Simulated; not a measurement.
## O2 on the 1x1 (10-10) surface of wurtzite ZnO (cut with top plane O + Zn), one in a 2x1 cell, started at the site 'top Zn'

Host crystal: wurtzite ZnO, with a band gap (PBE, scalar-relativistic without spin-orbit coupling).

Computed with PBE with D3(BJ) dispersion (plane waves to 420 eV, PAW).

Model: 34-atom slab, 9.4 Å thick at the start under the adsorbate (thin: gaps and levels are the slab's own), 3x4x1 mesh, Fermi-Dirac 0.01 eV, dipole correction, 16 atoms held, the rest relaxed; no symmetry held; spin-polarised from one start with parallel moments (other orders not tried), ending with about 2.0 μB a cell; orders that need a larger cell were not tried, no spin-orbit, no U. At the end no host atom lies within bonding distance. In D3-corrected PBE it is, or lies within 0.03 eV of, the lowest of the starts that converged.

```yaml
adsorption energy against O2(g): -0.17 eV
change_of_the_step_from_the_bottom_to_the_top_vacuum_level_against_the_clean_slab: -0.29 eV
energy_released_by_relaxation: 0.18 eV
height of the binding atom over the mean of the host atoms within 0.3 Å of the top one: 2.094 Å
magnetic_moment_of_the_cell: 2.00 μB
nearest_host_atoms_of_the_binding_atom: Zn at 2.60 Å, O at 3.27 Å, O at 3.37 Å
largest_move_of_a_host_atom: 0.09 Å
note: in the relaxation the adsorbate left its starting site by 1.0 Å
cost: very roughly 60 core-minutes
```

A negative adsorption energy means that the adsorbate is more stable on the surface than in its reference.
